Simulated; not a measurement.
Consider interstitial Li in wurtzite GaN, charge state +1. Calculation: PBE, PAW (plane waves to 420 eV).

Cell of 72 host sites held at the relaxed PBE lattice; one k-point at (0.125, 0.250, 0.250); Fermi-Dirac width 0.01 eV, spin-restricted; finite-size errors left in. Static, classical nuclei. The charge state is imposed; whether it is stable for some Fermi level was not computed. Sites that were not tried may lie lower.

Barriers: single points on a 2×2×2 k-point mesh shifted by half a step along c at the bands' geometries.

The step: Li moves alone to another site. Atoms about the jump, Cartesian Å from the middle of the jump, before and after:

```tsv
atom	x0	y0	z0	x1	y1	z1
Li1	-0.80	-1.40	0.00	0.80	1.40	0.00
N2	-0.80	0.44	-1.88	-0.79	0.46	-1.88
N3	0.78	-0.49	0.71	0.81	-0.44	0.71
N4	-0.80	2.33	0.73	-0.77	2.30	0.71
Ga5	-0.80	0.53	1.44	-0.87	0.42	1.44
Ga6	-0.80	2.31	-1.25	-0.87	2.35	-1.32
Ga7	0.89	-0.44	-1.32	0.81	-0.56	-1.32
N8	-2.38	-0.49	0.71	-2.42	-0.48	0.73
Ga9	-2.48	-0.44	-1.32	-2.41	-0.48	-1.25
Ga10	2.41	0.45	1.37	2.48	0.42	1.44
Ga11	0.81	3.24	1.38	0.81	3.32	1.44
N12	0.81	3.23	-1.89	0.81	3.22	-1.88
N13	2.45	0.47	-1.92	2.41	0.46	-1.88
N14	2.41	2.31	0.72	2.39	2.30	0.71
Ga15	2.41	2.31	-1.25	2.50	2.35	-1.32
```

Task: Predict the transition state.

Result: 
| atom | x | y | z |
|---|---|---|---|
| Li1 | -0.43 | 0.66 | -0.22 |
| N2 | -0.75 | 0.47 | -1.94 |
| N3 | 0.77 | -0.46 | 0.72 |
| N4 | -0.80 | 2.26 | 0.72 |
| Ga5 | -0.88 | 0.41 | 1.71 |
| Ga6 | -0.81 | 2.45 | -1.38 |
| Ga7 | 0.93 | -0.58 | -1.38 |
| N8 | -2.37 | -0.46 | 0.74 |
| Ga9 | -2.40 | -0.49 | -1.28 |
| Ga10 | 2.41 | 0.45 | 1.37 |
| Ga11 | 0.80 | 3.23 | 1.37 |
| N12 | 0.84 | 3.27 | -1.91 |
| N13 | 2.47 | 0.45 | -1.91 |
| N14 | 2.42 | 2.31 | 0.72 |
| Ga15 | 2.43 | 2.30 | -1.25 |
It lies 1.24 eV above the start and 1.24 eV above the end. The saddle point's order was not checked, and it lies on a symmetry element of the cell, where a band can be held.
